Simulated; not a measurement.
**What biaxial strain +2.31 %, plane normal [001], relaxed out of plane does to ZrS2**

Start from ZrS₂ in the CdI2 type structure (space group P-3m1, No. 164; a = 3.578 Å, c = 5.540 Å; layered, stacked along the Cartesian z axis). Axes: x lies along a and z along c of the hexagonal cell.

Modification: biaxial strain +2.31 %, plane normal [001], relaxed out of plane (Cartesian); in-plane vectors clamped, the third vector and the atoms free.

Method: Kohn–Sham DFT with the PBEsol-D3(BJ) functional, run with PAW and 420 eV plane waves, without spin-orbit coupling. Γ-centred 11×11×6 mesh, Fermi–Dirac width 0.05 eV.

The volume per atom rises by 0.77 Å³ (20.47 Å³ → 21.24 Å³) and the space group is still P-3m1 (No. 164). The shortest interatomic distance increases by 0.016 Å, from 2.534 Å to 2.550 Å and the pressure (mean of the normal stresses, compression positive) goes from zero to -2.39 GPa. The band gap rises by 0.18 eV (0.29 eV → 0.47 eV) and the gap character is still indirect, Γ → L. The width of the top valence band is nearly the same (2.29 eV against 2.30 eV) and the hole mass becomes 0.20 mₑ out of plane, 1.8 mₑ in plane (at Γ) (base: 0.17 mₑ along c, 2.1 mₑ across (at Γ)). The valence-band top at Γ (three highest levels, from the VBM) goes from 0.00, -0.35, -0.35 eV to 0.00, -0.51, -0.51 eV and the out-of-plane strain comes out as -0.89 %. The ratio −ε⊥/ε∥ is 0.39 and the mean in-plane stress (compression positive) amounts to -3.6 GPa.

Masses are band curvatures over ±0.01 Å⁻¹ around the edge. Whether these cells are dynamically stable was not tested. A zero or small gap of ZrS2 can be the functional's error rather than a property of the material.
